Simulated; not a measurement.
Reference: Ga2O3 (Cmcm), PBEsol, rigid bands (plane waves, PAW, scalar-relativistic); axes and stresses refer to this cell.

```
Ga2O3
1.0
    1.39440    -4.63754     0.00000
    1.39440     4.63754     0.00000
    0.00000     0.00000     7.14918
Ga O
4 6
Direct
  0.24840   0.75160   0.75000
  0.75160   0.24840   0.25000
  0.00000   0.00000   0.00000
  0.00000   0.00000   0.50000
  0.36183   0.63817   0.42580
  0.63817   0.36183   0.57420
  0.63817   0.36183   0.92580
  0.36183   0.63817   0.07420
  0.10529   0.89471   0.25000
  0.89471   0.10529   0.75000
```

* **electron mass along z**: 0.187 mₑ
* **electron mass along x**: 0.193 mₑ
* **band gap**: 1.48 eV

Change: functional r2SCAN on the same cell. What happens to electron mass along z, electron mass along x, band gap?

electron mass along z rises to 0.23 mₑ; electron mass along x goes up to 0.21 mₑ; band gap grows to 2.20 eV.

Masses are for dilute carriers at 300 K, harmonic means over directions unless an axis is named. Spin-orbit coupling is left out unless a row names it. 

Ga2O3 (Cmcm) is not the form stable at room temperature and pressure; it is a metastable, high-pressure, high- or low-temperature or hypothetical form.
